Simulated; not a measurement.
V_Pt+V_Pt in fcc Pt (start: the Pt site; Pt 2.81 Å away; 32-site cell, 6×6×6 shifted sampling), charge 0. Computed with PBE, PAW (plane waves to 420 eV).

| Item | Result |
|---|---|
| total energy of the defect cell | -375688.6139 eV |
| total energy of the perfect cell | -400736.4823 eV |
| μ(Pt) in fcc Pt, atoms added −2 | -12523.0158 eV |
| Δμ(Pt), host crystal and elements as references | 0.000 eV |

**Question.** Work out the formation energy.

**Answer.** E_f = E(defect) − E(perfect) − Σ n μ = 25047.868 − (25046.032) = 1.84 eV.
